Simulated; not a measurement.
This concerns the reaction energy. Reaction: 2 C (graphite) + 2 KC2 (I4/mmm) → 2 KC3 (I4/mmm). The sign is products less reactants.

KC3 (I4/mmm), 8 atoms in the cell; this is a structure built by hand that this text hasn't matched to a measured one, k-point mesh 8×8×8 on the run's own vectors.
```yaml
crystal:
  lattice:
    - [5.67204, 0.00000, 0.00000]
    - [0.00000, 5.67204, 0.00000]
    - [-2.83602, -2.83602, 8.00102]
  atoms:
    - { symbol: C, position: [0.79817, 0.79817, 0.59634] }
    - { symbol: C, position: [0.87675, 0.87675, 0.75350] }
    - { symbol: C, position: [0.96140, 0.96140, 0.92280] }
    - { symbol: C, position: [0.03860, 0.03860, 0.07720] }
    - { symbol: C, position: [0.12325, 0.12325, 0.24650] }
    - { symbol: C, position: [0.20183, 0.20183, 0.40366] }
    - { symbol: K, position: [0.75000, 0.25000, 0.50000] }
    - { symbol: K, position: [0.25000, 0.75000, 0.50000] }
```

C (graphite, P6₃/mmc), 4 atoms in the cell, k-point mesh 18×18×6 on the run's own vectors. Conventional cell: a = 2.465 Å, b = 2.465 Å, c = 6.742 Å, α = 90.00°, β = 90.00°, γ = 120.00°.

KC2 (I4/mmm), 6 atoms in the cell; this is a structure built by hand that this text hasn't matched to a measured one, k-point mesh 8×8×8 on the run's own vectors.
```
CELL_PARAMETERS angstrom
      5.58503     0.00000     0.00000
      0.00000     5.58503     0.00000
     -2.79251    -2.79251     5.63922
ATOMIC_POSITIONS crystal
  C  0.82786 0.82786 0.65572
  C  0.93910 0.93910 0.87821
  C  0.06090 0.06090 0.12179
  C  0.17214 0.17214 0.34428
  K  0.75000 0.25000 0.50000
  K  0.25000 0.75000 0.50000
```

All numbers come from an electronic-structure code, plane waves with PAW, the program's default PAW set, cutoff 420 eV, 500 eV for r2SCAN. The structures are at rest with PBE+D3(BJ); other levels are single points on them. HSE06 runs on coarser k-point meshes, mended by the PBE difference between the two meshes. Some cells are metallic or hold partly filled levels, where a hybrid on a coarse mesh is less sure. Neutral cells; Fermi-Dirac smearing of at most 0.05 eV in the solids, energies taken to zero width. The lattices are those relaxed with PBE+D3(BJ), so at other levels the solids can be strained, which adds to the spread. A dispersion term (D3(BJ), or D4 for r2SCAN) was computed beside these levels and is taken off wherever the name lacks it. Static lattices, no vibrational contributions. Cells are local rest points, mostly with their start's symmetry.

Q: Give the value at the level PBE.

A: 1.89 eV, for 2 C (graphite) + 2 KC2 (I4/mmm) → 2 KC3 (I4/mmm).

Q: How does the value move with the functional?

A: 
| Functional | value (eV) | less PBE |
|---|---|---|
| PBE+D3(BJ) | 2.16 | 0.27 |
| r2SCAN | 2.08 | 0.19 |
| HSE06 | 2.13 | 0.24 |

The levels shown span 0.27 eV, from PBE (1.89) to PBE+D3(BJ) (2.16).
